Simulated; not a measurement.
The reference is TaN in the rock salt structure (space group Fm-3m, No. 225; a = 4.4170 Å).

Structures relaxed with PBE (plane waves to 420 eV, PAW, spin-orbit coupling left out).

Base:

Simulated powder pattern, Mo Kα, λ = 0.71073 Å (kinematic, ideal powder, no thermal factors, no anomalous dispersion; the 10 strongest lines at most, above 2 %, up to 2θ = 40°):

```csv
2θ (°),I/Imax (%),hkl
16.02,100,(111)
18.52,69,(200)
26.31,52,(220)
30.95,52,(311)
32.37,18,(222)
37.55,8.6,(400)
```

The change: a fraction x = 0.333 of the Ta sites is given to Nb, ordered in a cell of 6 atoms (starting symmetry Immm) and fully relaxed.

Starting cell:

```
CELL_PARAMETERS angstrom
      0.00000    -2.20923    -2.20923
     -4.41845     0.00000     0.00000
      2.20923     4.41845    -2.20923
ATOMIC_POSITIONS crystal
  N  0.00000 0.00000 0.00000
  N  0.33333 0.33333 0.66667
  N  0.66667 0.66667 0.33333
  Ta 0.00000 0.50000 0.00000
  Nb 0.33333 0.83333 0.66667
  Ta 0.66667 0.16667 0.33333
```

Problem. Where do the lines fall after the change?

Solution. 
Simulated powder pattern, Mo Kα, λ = 0.71073 Å (kinematic, ideal powder, no thermal factors, no anomalous dispersion; the 10 strongest lines at most, above 2 %, up to 2θ = 40°):

```
2θ (°)  I/Imax (%)    hkl
------  ----------  -----
15.96           69  (013)
16.04           69  (110)
18.50          100  (020)
26.18           12  (006)
26.28           49  (123)
26.37           12  (200)
30.85           23  (116)
30.97           23  (213)
32.25           13  (026)
32.41           13  (220)
```

The indices refer to each structure's own conventional cell; one index is shown for lines that coincide. The space group is now Immm (No. 71).

These are small ordered cells, not random alloys; other orderings at the same x differ. No phonon test of stability was made. The final runs are not spin-polarised. This is not the structure that TaN has at room temperature and ambient pressure.

The program is an electronic-structure code.
